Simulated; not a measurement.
## Ti under a change: uniaxial strain ε_xx = +4.31 %

Take Ti in the hcp (Mg type) structure (space group P6_3/mmc, No. 194; a = 2.9395 Å, c = 4.6539 Å; relaxed with 0.1 eV smearing) as the base. Axes: x lies along a and z along c of the hexagonal cell.

It is then changed as follows: the cell is stretched by 4.31 % along x with no lateral relaxation; the atoms relax in the strained cell.

All numbers come from PBE/PAW, spin-orbit coupling left out, earlier PAW set. k-mesh 23×23×13 (Γ-centred); smearing 0.1 eV (Fermi–Dirac).

```tsv
quantity	base	changed	shift
volume per atom	17.41 Å³	18.16 Å³	+0.75 Å³
space group	P6_3/mmc (No. 194)	Cmcm (No. 63)	–
energy relative to the base (free energy F)	0 meV/atom	+15 meV/atom	+15 meV/atom
band gap	zero	zero	–
largest internal atomic displacement	–	0.041 Å	–
stress (xx, yy, zz, yz, xz, xy; compression positive)	–	(-5.9, -3.8, -3.3, 0.0, 0.0, 0.0) GPa	–
```

Cost of the whole job for the changed cell (relaxation, final SCF and bands): very roughly 70 core-seconds.

No phonon test of stability was made. All final runs are without spin polarisation.
